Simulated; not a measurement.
Given:

Host crystal: monolayer 1H WS2, with a band gap (PBE, scalar-relativistic without spin-orbit coupling).

End structure of W on monolayer 1H WS2, one in a 3x3 cell, started at the site 'over W at depth 1.6 Å':

```yaml
crystal:
  lattice:
    - [9.56220, 0.00000, 0.00000]
    - [-4.78110, 8.28111, 0.00000]
    - [0.00000, 0.00000, 22.50000]
  atoms:
    - { symbol: W, position: [0.10990, 0.22176, 0.50195] }
    - { symbol: W, position: [0.10914, 0.55556, 0.50000] }
    - { symbol: W, position: [0.10913, 0.88719, 0.50000] }
    - { symbol: W, position: [0.44446, 0.22251, 0.50000] }
    - { symbol: W, position: [0.44444, 0.55556, 0.50000] }
    - { symbol: W, position: [0.44323, 0.88842, 0.49972] }
    - { symbol: W, position: [0.77609, 0.22251, 0.50000] }
    - { symbol: W, position: [0.77656, 0.55509, 0.49959] }
    - { symbol: W, position: [0.77609, 0.88719, 0.50000] }
    - { symbol: S, position: [0.22597, 0.10568, 0.57316] }
    - { symbol: S, position: [0.22595, 0.45388, 0.57317] }
    - { symbol: S, position: [0.22165, 0.77763, 0.56981] }
    - { symbol: S, position: [0.55402, 0.11001, 0.56981] }
    - { symbol: S, position: [0.55551, 0.44455, 0.56990] }
    - { symbol: S, position: [0.55401, 0.77763, 0.56981] }
    - { symbol: S, position: [0.87777, 0.10569, 0.57317] }
    - { symbol: S, position: [0.88709, 0.44457, 0.56990] }
    - { symbol: S, position: [0.88708, 0.77613, 0.56990] }
    - { symbol: S, position: [0.21970, 0.11194, 0.43158] }
    - { symbol: S, position: [0.21970, 0.44136, 0.43158] }
    - { symbol: S, position: [0.22035, 0.77698, 0.42986] }
    - { symbol: S, position: [0.55467, 0.11130, 0.42985] }
    - { symbol: S, position: [0.55432, 0.44397, 0.42980] }
    - { symbol: S, position: [0.55466, 0.77697, 0.42986] }
    - { symbol: S, position: [0.89029, 0.11195, 0.43158] }
    - { symbol: S, position: [0.88768, 0.44397, 0.42980] }
    - { symbol: S, position: [0.88768, 0.77732, 0.42980] }
    - { symbol: W, position: [0.10991, 0.22175, 0.63674] }
```

Model: 28-atom slab, 2x2x1 mesh, Fermi-Dirac 0.01 eV, dipole correction, 1 atoms held, the rest relaxed; held to the part of the start's symmetry that mesh and held atoms allow; spin-polarised, ending with about 6.0 μB a cell; orders that need a larger cell were not tried, no spin-orbit, no U, no dispersion correction. At the end it is bonded to 3 S + W. In PBE it is, or lies within 0.03 eV of, the lowest of the starts that converged.

A negative adsorption energy means that the adsorbate is more stable on the surface than in its reference.

Q: Give the change of the step from the bottom to the top vacuum level, against the clean slab at the level PBE run with an electronic-structure code.

A: 0.14 eV

Q: Estimate the adsorption energy against an atom of bcc W that PBE returns for this input.

A: 7.04 eV
